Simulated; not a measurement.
Start from ZrSe2 in the CdI2 type structure (space group P-3m1, No. 164; a = 3.660 Å, c = 5.841 Å; layered, stacked along the Cartesian z axis; relaxed with 0.1 eV smearing). Axes: x lies along a and z along c of the hexagonal cell.

Computed with PBEsol-D3(BJ), PAW, 420 eV (no spin-orbit coupling).

Now apply this change: tensor shear ε_xz = +0.57 % (engineering shear γ = 0.0114), atoms relaxed at fixed cell.

### Question
Estimate the effect on the energy relative to the base, largest internal atomic displacement and stress.

### Answer
The energy is nearly the same; the largest internal atomic displacement is 0.017 Å; the stress (xx, yy, zz, yz, xz, xy; compression positive) comes out as (0.0, 0.0, 0.0, 0.0, -0.3, 0.1) GPa.

The cells carry an imposed strain or load. Stability against distortions was not tested. The final runs are not spin-polarised.
